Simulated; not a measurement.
Density of states of ScIn₃ (Pm-3m, 4 atoms in the cell).

```
ScIn3
1.0
    4.46000     0.00000     0.00000
    0.00000     4.46000     0.00000
    0.00000     0.00000     4.46000
In Sc
3 1
Direct
  0.00000   0.50000   0.50000
  0.50000   0.00000   0.50000
  0.50000   0.50000   0.00000
  0.00000   0.00000   0.00000
```

Level of theory: LDA (PW92), default PAW files made with PBE (plane waves).

SCF settings: kpoints.mp_grid.grid = 8 8 8; hamiltonian.xc = lda; hamiltonian.pseudopotentials = {kind: paw} (the program's default PAW files); scf.occupations.method = fermi_dirac; scf.occupations.width = 0.0073 Ry. Keys of the DOS step: output.dos.nscf_kmesh.grid = 12 12 12; output.dos.method = {smearing: {sigma: 0.02}} eV.

The starting cell comes from a database of published, mostly measured structures (it also holds non-ambient and calculated ones), without a prior relaxation at this level.

Total DOS (both spins), as means of the tabulated values in each energy bin; the zero is the program's Fermi level or highest filled level, and the curve is cut to this window:

```csv
E (eV),states/eV/cell
-7.88,0.65
-7.62,0.79
-7.38,0.83
-7.12,0.55
-6.88,0.90
-6.62,0.77
-6.38,0.93
-6.12,1.16
-5.88,1.17
-5.62,1.56
-5.38,1.01
-5.12,1.58
-4.88,1.40
-4.62,0.90
-4.38,1.13
-4.12,1.01
-3.88,0.83
-3.62,0.89
-3.38,1.50
-3.12,1.14
-2.88,1.67
-2.62,1.22
-2.38,1.96
-2.12,2.03
-1.88,1.67
-1.62,3.15
-1.38,1.53
-1.12,2.45
-0.88,2.03
-0.62,1.33
-0.38,2.06
-0.12,1.58
0.12,1.96
0.38,2.04
0.62,2.06
0.88,2.52
```

The 12 × 12 × 12 mesh is coarse for a smearing of 0.02 eV, so jumps from one bin to the next can be sampling noise and shouldn't be read as peaks of the crystal. The broad course is what the curve shows: a metal, with 1.58 and 1.96 states/eV/cell in the bins just below and above zero, so roughly 2 at the Fermi level.

Keys are those of the program.
